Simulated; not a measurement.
A computed series for Na: response to strain

Consider Na in the bcc (W type) structure (space group Im-3m, No. 229; a = 4.199 Å; relaxed with 0.1 eV smearing).

Strains are applied to the cell and any free atomic positions relax.

Method: PBE/PAW, spin-orbit coupling left out.

Notes on the quantities. energy relative to the base: free energy F.

| case | pressure | volume per atom | energy relative to the base |
|---|---|---|---|
| base | 0.0 GPa | 37.02 Å³ | 0 meV/atom |
| isotropic strain −3.00 % | … | 33.79 Å³ | … |
| isotropic strain −2.50 % | 0.7 GPa | 34.32 Å³ | +5.4 meV/atom |
| isotropic strain −2.00 % | 0.5 GPa | 34.85 Å³ | +3.4 meV/atom |
| isotropic strain −1.50 % | … | 35.38 Å³ | … |
| isotropic strain +0.50 % | -0.1 GPa | 37.58 Å³ | +0.2 meV/atom |
| isotropic strain +1.00 % | -0.2 GPa | 38.15 Å³ | +0.8 meV/atom |
| isotropic strain +2.00 % | -0.4 GPa | 39.29 Å³ | +3.0 meV/atom |
| isotropic strain +2.50 % | -0.5 GPa | 39.87 Å³ | +4.7 meV/atom |
| isotropic strain +3.00 % | -0.6 GPa | 40.46 Å³ | +6.7 meV/atom |

Q: Fill in the withheld entries from the trend.

A: 
- isotropic strain −3.00 %, pressure: 0.8 GPa
- isotropic strain −3.00 %, energy relative to the base: +7.8 meV/atom
- isotropic strain −1.50 %, pressure: 0.4 GPa
- isotropic strain −1.50 %, energy relative to the base: +1.9 meV/atom

Stability against distortions was not tested.
